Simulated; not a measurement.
Band structure of AlB2 (P6/mmm, 3 atoms in the cell).

```yaml
crystal:
  lattice:
    - [1.51599, -2.62577, 0.00000]
    - [1.51599, 2.62577, 0.00000]
    - [0.00000, 0.00000, 3.28380]
  atoms:
    - { symbol: Al, position: [0.00000, 0.00000, 0.00000] }
    - { symbol: B, position: [0.33333, 0.66667, 0.50000] }
    - { symbol: B, position: [0.66667, 0.33333, 0.50000] }
```

Method of the run: PBE (plane waves, PAW).

Settings: basis.ecutwfc = 420 eV; kpoints.mp_grid.grid = 16 16 13; hamiltonian.xc = pbe; hamiltonian.pseudopotentials = {kind: paw} (the program's default PAW files); scf.occupations.method = gaussian; scf.occupations.width = 0.136 eV; kpoints.band_path.npoints = 8.

The starting cell has typed, rounded lattice constants, without a prior relaxation at this level. Its lattice was rescaled by a random factor within 2.5 % of one.

Levels in eV from the Fermi level, bands 1 to 8:
```tsv
point	1	2	3	4	5	6	7	8
Γ	-15.70	-5.14	-1.72	-1.72	-0.70	3.16	3.16	6.53
M	-11.32	-11.08	-4.71	-1.45	0.97	1.13	3.22	3.77
K	-9.97	-9.97	-9.33	0.21	0.21	4.12	4.12	4.97
A	-13.68	-11.24	-1.07	-1.07	4.30	4.30	6.17	9.07
L	-9.61	-9.57	-6.88	-5.13	-4.02	3.42	4.53	4.59
H	-8.40	-8.40	-8.08	-5.21	-5.21	-1.77	8.63	10.66
```

Bands cross the Fermi level along this path, so the cell is metallic at this level.

Keys are those of the program.
